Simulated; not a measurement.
# GeO2: Co on a Ge site, symmetric start (arrangement A)

Take a 12-atom supercell of GeO₂ in the rutile structure (space group P4_2/mnm, No. 136; a = 4.411 Å, c = 2.870 Å) at its relaxed geometry as the base.

Modification: a neutral Co on a Ge site, symmetric start (arrangement A), atoms relaxed at fixed cell.

Level of theory: r2SCAN/PAW, without spin-orbit coupling. k-mesh 6×6×6 (Γ-centred); smearing 0.01 eV (Fermi–Dirac).

| quantity | base | changed | shift |
|---|---|---|---|
| pressure | 0.0 GPa | -3.7 GPa | -3.7 GPa |
| energy gained by relaxation | – | 0.02 eV | – |
| largest displacement of a host atom from its site in the perfect cell | – | 0.01 Å | – |
| mean distance from the defect site to its nearest host atoms | 1.88 Å | 1.87 Å | -0.01 Å |

Final structure:

```xyz
12
Lattice="4.4105 0.0000 -2.8702 0.0000 4.4105 -2.8702 0.0000 4.4105 2.8702" Properties=species:S:1:pos:R:3 pbc="T T T"
Co     0.0000     0.0000     0.0000
Ge     0.0000     4.4105     0.0000
Ge     2.2053     6.6158    -1.4205
Ge     2.2053     2.2053    -1.4496
O      1.3422     1.3422     0.0000
O      1.3500     5.7606     0.0000
O      3.5603     5.2607    -1.4339
O      3.5603     5.2607    -4.3064
O      0.8502     3.5603     1.4363
O      0.8502     3.5603    -1.4363
O      3.0683     3.0683     0.0000
O      3.0605     3.0605    -2.8702
```

Cost of the whole job for the changed cell (relaxation, final SCF and bands): around 8 core-minutes (rough).

The cell is small, so the values are those of an ordered compound at a high defect concentration; dilute-limit values will differ. The defect started on the symmetric site and kept its symmetry, so it may sit on a saddle. No Hubbard U is applied and the magnetic state is the run's own (CoGe3O8 magnetic); other magnetic orders, which need larger cells, were not tried and can change the gap. The defect cell is spin-polarised and ends with 1.0 μB.
